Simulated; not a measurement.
Start of a relaxation of (GaAs)1/(InP)1 zinc blende (001) superlattice on Ge:

```xyz
4
Lattice="4.0777 0.0000 0.0000 0.0000 4.0777 0.0000 0.0000 0.0000 5.9119" Properties=species:S:1:pos:R:3 pbc="T T T"
Ga     0.0000     0.0000     0.0000
As     2.0388     0.0000     1.4334
In     2.0388     2.0388     2.9114
P      0.0000     2.0388     4.4339
```

Level of theory: PBE (plane waves to 420 eV, PAW). Spin–orbit coupling is left out. Its k-point mesh 8×8×5, Fermi–Dirac width 0.01 eV.

Held fixed: cell quantities a, b, angles; free forces relaxed under 0.02 eV/Å.

### Question
What does it relax into, and how much energy is released?

### Answer
The energy falls by 0.185 eV, and the end has space group Pmm2, which the start had and the run cannot lower.

```xyz
4
Lattice="4.0777 0.0000 0.0000 0.0000 4.0777 0.0000 0.0000 0.0000 5.9397" Properties=species:S:1:pos:R:3 pbc="T T T"
Ga     0.0000     0.0000    -0.0721
As     2.0388     0.0000     1.3421
In     2.0388     2.0388     2.9993
P      0.0000     2.0388     4.5508
```
